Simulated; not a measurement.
TiC, response to strain

Base system: TiC in the rock salt structure (space group Fm-3m, No. 225; a = 4.3327 Å; relaxed with 0.1 eV smearing). Axes: x, y, z lie along the cube axes.

Strains are applied to the cell and any free atomic positions relax; under biaxial strain the out-of-plane vector relaxes too; under stress the whole cell relaxes.

Level of theory: PBE, PAW, 420 eV (no SOC), earlier PAW set.

Notes on the quantities. energy relative to the base: free energy F; pressure: mean of the normal stresses, compression positive.

| case | energy relative to the base | shortest interatomic distance | pressure | space group |
|---|---|---|---|---|
| base | 0 meV/atom | 2.166 Å | 0.0 GPa | Fm-3m (No. 225) |
| biaxial strain −0.68 %, plane normal [001], relaxed out of plane | +1.7 meV/atom | 2.152 Å | 2.7 GPa | I4/mmm (No. 139) |
| isotropic strain +4.16 % | +109 meV/atom | 2.256 Å | -23.9 GPa | Fm-3m (No. 225) |
| uniaxial strain ε_yy = +1.39 % | +3.0 meV/atom | 2.166 Å | -3.3 GPa | I4/mmm (No. 139) |
| uniaxial stress, 3 GPa tension along z | +0.7 meV/atom | 2.164 Å | – | I4/mmm (No. 139) |

Stability under load was not tested beyond the relaxation. The final runs are not spin-polarised.
